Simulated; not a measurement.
The slab is Si(111) 1x1 surface, 6 top atoms, 3 bilayers, bottom bilayer H-capped and fixed, every top atom capped by H; cell 11.5 x 6.6 Å; two neighbouring H replaced by SH; about 7 Å thick over the host's atoms, 18 atoms held. Calculation: PBE-D3(BJ) (plane waves to 420 eV, PAW). Sampling: 1x2x1 k points. The slab states were run without spin polarisation. Results hold for this slab, coverage and mesh. All energies are electronic energies at 0 K, without vibrations. Each state was relaxed from one prepared geometry.

One TMA a cell is brought to Si(111):H with two SH. Relaxed result near the molecule (surface atoms are given as the periodic images nearest to it; H(47) is still bonded to S(46), through the cell's repeat along y):

```
atom    x (Å)  y (Å)   z (Å)
------  -----  -----  ------
H(29)   3.811  6.699  11.001
H(44)   7.632  6.717  11.010
H(45)   9.601  3.339  11.034
S(46)   5.893  3.109  11.656
H(47)   4.548  9.592  11.845
H(49)   2.129  4.506  11.892
Al(a0)  6.481  4.721  13.617
C(a1)   5.304  6.285  13.351
H(a2)   5.599  6.920  12.505
H(a3)   4.253  5.989  13.204
H(a4)   5.325  6.928  14.247
C(a5)   5.867  3.344  14.904
H(a6)   4.810  3.063  14.783
H(a7)   6.465  2.422  14.863
H(a8)   5.971  3.749  15.925
C(a9)   8.436  4.890  13.343
H(a10)  8.941  3.913  13.337
H(a11)  8.725  5.422  12.425
H(a12)  8.867  5.461  14.182
```

Problem. What is the adsorption energy against the free TMA and the slab before, and how much of it is dispersion?

Solution. -0.72 eV (negative: bound); the D3 term gives -0.52 eV of it. Bonds to the surface: S(46)-Al(a0) 2.61 Å.

Here TMA is trimethylaluminium monomer, Al(CH3)3.
